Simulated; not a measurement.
We look at the reaction energy. Reaction: HfO2 (P2₁/c) + ZrCl4 (gas) → ZrO2 (P2₁/c) + HfCl4 (gas). Negative: the products are lower in energy.

ZrO2 (P2₁/c), 12 atoms in the cell, k-point mesh 8×8×6 on the run's own vectors.
```
ZrO2
1.0
    5.18929     0.00000    -0.01175
    0.00000     5.24172     0.00000
   -0.89184     0.00000     5.30464
Zr O
4 8
Direct
  0.72429   0.95615   0.78985
  0.27571   0.04385   0.21015
  0.27571   0.45615   0.71015
  0.72429   0.54385   0.28985
  0.06488   0.17384   0.85018
  0.93512   0.82616   0.14982
  0.93512   0.67384   0.64982
  0.06488   0.32616   0.35018
  0.54892   0.25674   0.02471
  0.45108   0.74326   0.97529
  0.45108   0.75674   0.47529
  0.54892   0.24326   0.52471
```

HfO2 (P2₁/c), 12 atoms in the cell, k-point mesh 8×8×8 on the run's own vectors.
```yaml
crystal:
  lattice:
    - [5.16189, 0.00000, -0.00526]
    - [0.00000, 5.21221, 0.00000]
    - [-0.89318, 0.00000, 5.27783]
  atoms:
    - { symbol: Hf, position: [0.27574, 0.45712, 0.70839] }
    - { symbol: Hf, position: [0.72426, 0.54288, 0.29161] }
    - { symbol: Hf, position: [0.72426, 0.95712, 0.79161] }
    - { symbol: Hf, position: [0.27574, 0.04288, 0.20839] }
    - { symbol: O, position: [0.44918, 0.74282, 0.97664] }
    - { symbol: O, position: [0.55082, 0.25718, 0.02336] }
    - { symbol: O, position: [0.55082, 0.24282, 0.52336] }
    - { symbol: O, position: [0.44918, 0.75718, 0.47664] }
    - { symbol: O, position: [0.06709, 0.32854, 0.34853] }
    - { symbol: O, position: [0.93291, 0.67146, 0.65147] }
    - { symbol: O, position: [0.93291, 0.82854, 0.15147] }
    - { symbol: O, position: [0.06709, 0.17146, 0.84853] }
```

An isolated HfCl4 molecule (singlet) in a box of 14 × 14 × 15 Å.

An isolated ZrCl4 molecule (singlet) in a box of 14 × 14 × 15 Å.

All numbers come from an electronic-structure code, plane waves with PAW, its PAW set soft_1, cutoff 420 eV. The structures are at rest with PBE; other levels are single points on them. HSE06 runs on coarser k-point meshes, mended by the PBE difference between the two meshes. Neutral cells; Fermi-Dirac smearing of at most 0.05 eV in the solids, energies taken to zero width. The lattices are those relaxed with PBE, so at other levels the solids can be strained, which adds to the spread. A dispersion term (D3(BJ), or D4 for r2SCAN) was computed beside these levels and is taken off wherever the name lacks it. Space groups of crystals are read within 0.01 Å. No zero-point or thermal terms. No structure search was made; lower ones may exist. Spin-orbit coupling is left out.

Q: Give the value at the level PBE.

A: 0.07 eV, for HfO2 (P2₁/c) + ZrCl4 (gas) → ZrO2 (P2₁/c) + HfCl4 (gas).

Q: How does the value move with the functional?

A: 
```csv
Method,value (eV),less PBE
HSE06,0.08,0.01
```

The levels shown span only 0.01 eV, too little to tell them apart.
